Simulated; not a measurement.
One N on a W slab with (110) faces (20 atoms a cell, 5 planes), at the in-plane lattice given, started with N 2.2 Å from W-W-W

Computed with PBE (plane waves to 420 eV, PAW).

Set-up: 21 atoms; mesh 6x7x1; 0.1 eV smearing; dipole correction on; 8 atoms held, the rest relaxed; no symmetry held; no spin, no spin-orbit, no U, no dispersion correction.

End structure:

```yaml
crystal:
  lattice:
    - [6.32000, 0.00000, 0.00000]
    - [3.16000, 4.46891, 0.00000]
    - [0.00000, 0.00000, 27.50000]
  atoms:
    - { symbol: W, position: [0.00000, 0.00000, 0.29091] }
    - { symbol: W, position: [0.50000, 0.00000, 0.29091] }
    - { symbol: W, position: [0.00000, 0.50000, 0.29091] }
    - { symbol: W, position: [0.50000, 0.50000, 0.29091] }
    - { symbol: W, position: [0.75000, 0.50000, 0.37216] }
    - { symbol: W, position: [0.25000, 0.50000, 0.37216] }
    - { symbol: W, position: [0.75000, 0.00000, 0.37216] }
    - { symbol: W, position: [0.25000, 0.00000, 0.37216] }
    - { symbol: W, position: [0.99859, 0.00280, 0.45439] }
    - { symbol: W, position: [0.50113, 0.99782, 0.45441] }
    - { symbol: W, position: [0.00067, 0.50034, 0.45480] }
    - { symbol: W, position: [0.49888, 0.50058, 0.45478] }
    - { symbol: W, position: [0.74997, 0.50003, 0.53699] }
    - { symbol: W, position: [0.25116, 0.49758, 0.53562] }
    - { symbol: W, position: [0.74915, 0.00005, 0.53780] }
    - { symbol: W, position: [0.25094, 0.99987, 0.53783] }
    - { symbol: W, position: [0.00938, 0.98109, 0.61516] }
    - { symbol: W, position: [0.49470, 0.01044, 0.61828] }
    - { symbol: W, position: [0.99951, 0.50070, 0.61950] }
    - { symbol: W, position: [0.49997, 0.50046, 0.61948] }
    - { symbol: N, position: [0.70474, 0.59053, 0.65961] }
```

```yaml
adsorption energy against ½ N2(g): -184 kJ/mol
work_function_of_the_top_face: 5.01 eV
change_of_the_work_function: 0.19 eV
shift_of_the_top_vacuum_level_against_the_same_slab_when_clean: 0.18 eV
energy_released_by_relaxation: 1.10 eV
height_of_the_binding_atom_over_the_top_host_atoms: 1.142 Å
nearest_host_atoms_of_the_binding_atom: W at 1.97 Å, W at 1.97 Å, W at 2.19 Å
host_atoms_bonded_to_the_adsorbate_at_the_end: 3 W
largest_move_of_a_host_atom_from_the_start: 0.12 Å
cost: roughly 30 core-minutes
```

Negative values mean binding.
